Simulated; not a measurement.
# YZnCuP2: response to strain

Base system: YZnCuP2 (space group P3m1, No. 156; a cell from a computed database, its experimental status unchecked).

```xyz
5
Lattice="3.9190 0.0000 0.0000 -1.9595 3.3939 0.0000 0.0000 0.0000 6.4527" Properties=species:S:1:pos:R:3 pbc="T T T"
Y      0.0000     2.2626     6.3605
Zn     0.0000     0.0000     2.4146
Cu     1.9595     1.1313     4.1357
P      1.9595     1.1313     1.6522
P      0.0000     0.0000     4.7951
```

Cartesian axes are those of the cell as printed.

Strains are applied to the cell and any free atomic positions relax; under biaxial strain the out-of-plane vector relaxes too; under stress the whole cell relaxes.

The values are results of PBEsol (PAW, without spin-orbit coupling), earlier PAW set, not measurements.

Notes on the quantities. pressure: mean of the normal stresses, compression positive.

| case | pressure | volume per atom |
|---|---|---|
| base | 0.0 GPa | 17.17 Å³ |
| biaxial strain −3.97 %, plane normal [001], relaxed out of plane | 6.7 GPa | 16.24 Å³ |
| isotropic strain +0.24 % | [?] | 17.29 Å³ |
| uniaxial strain ε_xx = +0.55 % | -0.6 GPa | 17.26 Å³ |
| uniaxial stress, 8 GPa tension along x | – | 17.66 Å³ |

### Question
Some entries are withheld; estimate them.

### Answer

- isotropic strain +0.24 %, pressure: -0.7 GPa

Beyond what the load breaks, stability against distortions was not tested. All final runs are without spin polarisation.
